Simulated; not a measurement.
## Effect of S on a O site, symmetric start on CaO

The parent structure is a 16-atom supercell of CaO in the rock salt structure (space group Fm-3m, No. 225; a = 4.831 Å) at its relaxed geometry.

Now apply this change: a neutral S on a O site, symmetric start, atoms relaxed at fixed cell.

Calculations: Kohn–Sham DFT with the PBE functional, run with PAW and 420 eV plane waves, no spin-orbit coupling. Settings: 5×5×5 k-points, 0.01 eV Fermi–Dirac smearing.

The energy gained by relaxation amounts to 1.03 eV and the largest displacement of a host atom from its site in the perfect cell is 0.11 Å. The mean distance from the defect site to its nearest host atoms grows by 0.11 Å, from 2.42 Å to 2.53 Å.

Cost of the whole job for the changed cell (relaxation, final SCF and bands): roughly 120 core-seconds.

The magnetic state is the one reached from the starting moments; the real material's order can differ, and small cells can't hold many antiferromagnetic ones. In so small a cell the defect repeats every few ångströms: this is an ordered compound, not a dilute defect. The defect started on the symmetric site and kept its symmetry, so it may sit on a saddle. Seeded moments were not kept for S on a O site. The defect cell is spin-polarised and ends with 0.0 μB.
